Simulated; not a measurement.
Input and output of a self-consistent single point for BaSi3Pd (I4mm, 5 atoms in the cell) (unnamed code).

Level of theory: PBEsol, PAW files made with PBE (plane waves; the unnamed code).

```
BaSi3Pd
1.0
   -2.25519     2.25519     5.21217
    2.25519    -2.25519     5.21217
    2.25519     2.25519    -5.21217
Ba Si Pd
1 3 1
Direct
  0.61547   0.61547   0.00000
  0.00061   0.00061   0.00000
  0.36917   0.86917   0.50000
  0.86917   0.36917   0.50000
  0.26227   0.26227   0.00000
```

Reference input (self-consistent single point, DFT, LDA (PW92), plane waves, PAW files made with PBE): kpoints.mp_grid.grid = 8 8 8; hamiltonian.xc = lda; hamiltonian.pseudopotentials = {kind: paw} (an earlier, softer set of the program's PAW files); scf.occupations.method = fermi_dirac; scf.occupations.width = 0.1 eV. This run's input differs from it in these lines:

Unnamed-code input:
```diff
@@ -15,3 +15,3 @@
 hamiltonian:
-  xc: lda
+  xc: pbesol
   pseudopotentials: { paw: { folder: ./paw }, kind: paw }
```

The program printed (abridged):

```
SCF iter   1: F=—  HF=-14659.310893 eV  |F-HF|=—  |Δ(HF+E_count)|=         —  Δρ=3.45e-1  dr2=2.64e2  ethr=3.10e-3  ⟨swp⟩=10.3  Hψ=9299  notcnv=0
all-band conjugate gradients solve this SCF's bands
preconditioner: auto → Kerker (q_TF=auto, 2.319 Å⁻¹)
SCF iter   2: F=—  HF=-14638.149397 eV  |F-HF|=—  |Δ(HF+E_count)|=    2.12e1  Δρ=6.40e-2  dr2=1.05e1  ethr=3.10e-3  ⟨swp⟩=4.9  Hψ=4515  notcnv=0  defer=1
   [... lines left out ...]
SCF iter   6: F=—  HF=-14636.689451 eV  |F-HF|=—  |Δ(HF+E_count)|=   2.66e-3  Δρ=4.54e-4  dr2=5.50e-4  ethr=2.25e-5  ⟨swp⟩=2.7  Hψ=2373  notcnv=0
SCF iter   7: F=—  HF=-14636.689333 eV  |F-HF|=—  |Δ(HF+E_count)|=   1.18e-4  Δρ=7.45e-5  dr2=7.01e-6  ethr=1.38e-6  ⟨swp⟩=2.1  Hψ=2262  notcnv=0
SCF iter   8: F=—  HF=-14636.689369 eV  |F-HF|=—  |Δ(HF+E_count)|=   3.62e-5  Δρ=1.17e-5  dr2=2.15e-7  ethr=1.75e-8  ⟨swp⟩=2.5  Hψ=2272  notcnv=0
SCF iter   9: F=-14636.689369 eV  HF=-14636.689369 eV  |F-HF|=3.40e-9  |Δ(HF+E_count)|=   1.66e-8  Δρ=2.55e-6  dr2=1.06e-8  ethr=2.50e-10  ⟨swp⟩=8.9  Hψ=8443  notcnv=0
SCF 1 converged in 9 iterations: F = -14636.689369 eV  dr2 = 1.06e-8
Free energy (F): -14636.689369 eV
Internal energy: -14636.622349 eV  (E = F + TS)
E sigma→0 (E₀):  -14636.655859 eV
Entropy (-TS):   -0.067020 eV (-13.404 meV/atom)
Fermi energy:    10.078339 eV
--- Forces (eV/Å), atoms counted from 1 ---
  atom   1  Ba    -0.00000000     0.00000000    -0.07142950
  atom   2  Si    -0.00000000    -0.00000000     0.06302270
  atom   3  Si     0.00000000    -0.00000000    -0.10091936
  atom   4  Si    -0.00000000     0.00000000    -0.10091936
  atom   5  Pd     0.00000000     0.00000000     0.21035408
--- Stress (GPa, compression-positive) ---
       -7.025094      -0.000000      -0.000000
       -0.000000      -7.025094       0.000000
       -0.000000      -0.000000      -6.905267
  P = ⅓ Tr σ = -6.9852 GPa (-69.852 kbar)
  The stress holds the Pulay correction. Without it, at fixed plane waves, as pw.x and ABINIT print it: P = -7.0006 GPa
```

The run converged in 9 iterations. Against the reference run the pressure goes from -8.69 to -6.99 GPa and the largest force goes from 0.308 to 0.210 eV/Å.

The starting cell comes from a database of computed structures (which also holds hypothetical and non-ambient phases and stackings), without a prior relaxation at this level. Its lattice was rescaled by a random factor within 2.5 % of one. Spin polarisation is off. With a pressure of about -7 GPa the cell is away from its equilibrium volume at this level. The unnamed code's pressure includes its estimate of the finite-basis (Pulay) stress.
